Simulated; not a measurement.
# Converging shifted k-point meshes: ScF3 (R3, 4 atoms in the cell)

```
CELL_PARAMETERS angstrom
      2.86541     1.65434     2.33814
     -2.86541     1.65434     2.33814
      0.00000    -3.30869     2.33814
ATOMIC_POSITIONS crystal
  Sc 0.00713 0.00713 0.00713
  F  0.50000 0.00193 0.99807
  F  0.99807 0.50000 0.00193
  F  0.00193 0.99807 0.50000
```

Level of theory: LDA (PW92), default PAW files made with PBE (plane waves).

Base settings: basis.ecutwfc = 420 eV; kpoints.mp_grid.grid = 6 6 6; hamiltonian.xc = lda; hamiltonian.pseudopotentials = {kind: paw} (the program's default PAW files); scf.occupations.method = fixed.

In this ladder: kpoints.mp_grid.shift = 0.5 0.5 0.5.

Shifted meshes do not hold Γ, so a gap read on them misses any band edge there.

Only quantities that move along the ladder and can be compared are tabulated.

The count of work is k-points × plane waves × bands × iterations; it is no time. Core times come from one kind of shared machine, to one figure; runs under 30 s give none.

The starting cell comes from a database of computed structures (which also holds hypothetical and non-ambient phases and stackings), without a prior relaxation at this level. Its lattice was rescaled by up to half a per cent. One atom was moved a little off its site on purpose. In the base run, with a pressure of about -5 GPa the cell is away from its equilibrium volume at this level. The program's pressure includes its estimate of the finite-basis (Pulay) stress.

Steps (kpoints.mp_grid.grid): 2 2 2; 3 3 3; 4 4 4; 5 5 5; 6 6 6; 7 7 7; 8 8 8; 9 9 9; 10 10 10; 11 11 11; 12 12 12; 13 13 13; 14 14 14; 16 16 16; 18 18 18.

Question: What is the coarsest kpoints.mp_grid.grid that holds the forces within 0.01 eV/Å of the last step, with all finer ones?

Answer: 4 4 4, at 0.012 of the last step's count of work; the step before is off by 0.019 eV/Å.

Question: What is the coarsest kpoints.mp_grid.grid that holds the free energy within 1 meV/atom of the last step, with all finer ones?

Answer: 4 4 4, at 0.012 of the last step's count of work; the step before is off by 3.3 meV/atom.

| kpoints.mp_grid.grid | free energy less the last step's (meV/atom) | pressure (GPa) | largest difference of a force vector from the last step's (eV/Å) | gap on the mesh (eV) | count of work / last | core time / last (rough) |
|---|---|---|---|---|---|---|
| 2 2 2 | -44.88 | -6.08 | 0.144 | 7.245 | 0.0018 | – |
| 3 3 3 | -3.26 | -5.44 | 0.019 | 6.490 | 0.0061 | – |
| 4 4 4 | -0.32 | -5.39 | 0.003 | 6.404 | 0.012 | – |
| 5 5 5 | 0.00 | -5.39 | 0.000 | 6.238 | 0.024 | – |
| 6 6 6 | 0.00 | -5.39 | 0.000 | 6.233 | 0.039 | – |
| 7 7 7 | 0.03 | -5.38 | 0.000 | 6.166 | 0.061 | – |
| 8 8 8 | -0.01 | -5.38 | 0.000 | 6.170 | 0.090 | – |
| 9 9 9 | 0.00 | -5.38 | 0.000 | 6.136 | 0.13 | – |
| 10 10 10 | 0.01 | -5.38 | 0.000 | 6.141 | 0.17 | – |
| 11 11 11 | 0.01 | -5.38 | 0.000 | 6.120 | 0.23 | – |
| 12 12 12 | 0.01 | -5.38 | 0.000 | 6.125 | 0.30 | – |
| 13 13 13 | -0.01 | -5.38 | 0.000 | 6.111 | 0.38 | 0.4 |
| 14 14 14 | 0.00 | -5.38 | 0.000 | 6.116 | 0.47 | 0.5 |
| 16 16 16 | 0.00 | -5.38 | 0.000 | 6.109 | 0.70 | 0.7 |
| 18 18 18 | 0.00 | -5.38 | 0.000 | 6.105 | 1.0 | 1 |

The gap on the mesh falls along the ladder, with slight rises at some steps, and still drifts down on meshes where the free energy and forces have long settled.

Keys are those of the program.
